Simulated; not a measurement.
F on the 1x1 (100) surface of rock-salt TiC (cut with top plane C + Ti), one in a 2x2 cell, energies for each (37.6 Å²). Energies are against ½ F2(g), without zero-point or thermal terms; each row is named by its start.

Host crystal: rock-salt TiC, a metal or without a clear band gap (PBE).

The numbers are results of PBE (plane waves to 420 eV, PAW), not measurements.

Model: 33-atom slab, 6.6 Å thick at the start under the adsorbate (thin: gaps and levels are the slab's own), 5x5x1 mesh, Fermi-Dirac 0.1 eV, dipole correction, 16 atoms held, the rest relaxed; each run with such symmetry as its start has; no spin, no spin-orbit, no U, no dispersion correction.

A negative adsorption energy means that the adsorbate is more stable on the surface than in its reference. Starts that drift may end in the same place. Heights count from the host atoms within 0.3 Å of the top one.

| starting site | E_ads (eV) | height (Å) | nearest host atom (Å) | bonded to | Δ work function (eV) | lateral drift (Å) |
|---|---|---|---|---|---|---|
| top C | -1.61 | 1.69 | C 1.50 | C | 0.32 | 0.0 |
| top Ti | -2.83 | 1.99 | Ti 1.81 | Ti | 1.68 | 0.0 |
| hollow C-C-Ti-Ti | -2.28 | 1.63 | Ti 2.16 | 2 Ti | 0.98 | 0.0 |
| bridge C-Ti (span 2.2 Å) | -2.83 | 1.99 | Ti 1.81 | Ti | 1.68 | 1.1 |
